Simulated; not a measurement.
The reference is As in the A7 type structure (space group R-3m, No. 166; layered).

As is taken in the trigonal space group R-3m, hexagonal axes (No. 166), Pearson symbol hR2. Cell: a = b = 3.7591 Å, c = 10.7349 Å, α = β = 90.00°, γ = 120.00°. As on 6c is coordinated by 3 As at 2.516 Å (trigonal pyramidal). (Neighbours: up to the widest gap in distance over summed covalent radii, below 1.35, at either atom.)
(The calculation used a cell of 2 atoms; values per cell refer to that cell.)

Calculations: r2SCAN+rVV10 (PAW; 500 eV plane waves; spin-orbit coupling left out), earlier PAW set.

Base values:

```
Property                         Result
-------------------  ------------------
Magnetic state       not spin-polarised
Largest site moment             0.00 μB
```

Modification: every As is replaced by Ni, then cell and atoms are relaxed.

Tabulated Pauling electronegativity and covalent radius: As 2.18, 1.19 Å; Ni 1.91, 1.24 Å.

**Question.** Estimate the effect on the magnetic state.

**Answer.** The magnetic state changes from not spin-polarised to ferromagnetic.

**Question.** Estimate the effect on the largest site moment.

**Answer.** The largest site moment goes from zero to 0.80 μB.

Other magnetic orders, which the real material may have, were not ruled out. Stability against distortions was not tested. Ni (to Fm-3m) changed shape or symmetry markedly on relaxing and may have left the parent's structure type.
